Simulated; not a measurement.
N on the 1x1 (111) surface of rock-salt TiN (cut with top plane Ti), one in a 2x1 cell, energies for each (15.6 Å²). Energies are against ½ N2(g), without zero-point or thermal terms; each row is named by its start.

Method: PBE (plane waves to 420 eV, PAW).

Set-up: 15 atoms, 7.2 Å thick at the start under the adsorbate (thin: gaps and levels are the slab's own); mesh 5x10x1; 0.1 eV smearing; dipole correction on; 6 atoms held, the rest relaxed; each run with such symmetry as its start has; spin only in the run from top Ti (much of its moment sits on the held Ti at the slab's bottom face), the other three without spin; no spin-orbit, no U, no dispersion correction.

A negative adsorption energy means that the adsorbate is more stable on the surface than in its reference. Heights count from the host atoms within 0.3 Å of the top one.

```json
[
 {"starting site": "top Ti", "E_ads (eV)": "…", "height (Å)": "1.05", "nearest host atom (Å)": "Ti 1.94", "bonded to": "3 Ti", "Δ work function (eV)": "0.70", "lateral drift (Å)": "1.7", "moment (μB)": "1.0"},
 {"starting site": "over N at depth 1.1 Å", "E_ads (eV)": "-1.63", "height (Å)": "1.05", "nearest host atom (Å)": "Ti 1.94", "bonded to": "3 Ti", "Δ work function (eV)": "0.70", "lateral drift (Å)": "0.0", "moment (μB)": "–"},
 {"starting site": "hollow Ti-Ti-Ti over Ti at depth 2.3 Å", "E_ads (eV)": "-2.26", "height (Å)": "0.99", "nearest host atom (Å)": "Ti 1.92", "bonded to": "3 Ti", "Δ work function (eV)": "0.47", "lateral drift (Å)": "0.1", "moment (μB)": "–"},
 {"starting site": "bridge Ti-Ti (span 3.0 Å)", "E_ads (eV)": "-2.26", "height (Å)": "0.99", "nearest host atom (Å)": "Ti 1.92", "bonded to": "3 Ti", "Δ work function (eV)": "0.48", "lateral drift (Å)": "1.0", "moment (μB)": "–"}
]
```

### Question
Complete the blanks.

### Answer

- top Ti, E_ads (eV): -1.66
